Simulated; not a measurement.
The parent structure is Be in the hcp (Mg type) structure (space group P6_3/mmc, No. 194; a = 2.263 Å, c = 3.566 Å; relaxed with 0.1 eV smearing). Axes: x lies along a and z along c of the hexagonal cell.

All numbers come from PBE/PAW, no spin-orbit coupling.

Strains are applied to the cell and any free atomic positions relax.

One change was made to it. Results:

The shortest interatomic distance decreases by 1.44 pm, from 221.1 pm to 219.6 pm; the energy grows by 1.0 meV/atom.

What was done to the base?
A) uniaxial strain ε_zz = −3.00 %
B) uniaxial strain ε_zz = −2.00 %
C) uniaxial strain ε_zz = −1.00 %
D) uniaxial strain ε_zz = +1.50 %

C, uniaxial strain ε_zz = −1.00 %. For comparison, the shortest interatomic distance in the other runs: uniaxial strain ε_zz = −3.00 % gives 216.8 pm; uniaxial strain ε_zz = −2.00 % gives 218.2 pm; uniaxial strain ε_zz = +1.50 % gives 223.2 pm.

Whether these cells are dynamically stable was not tested.
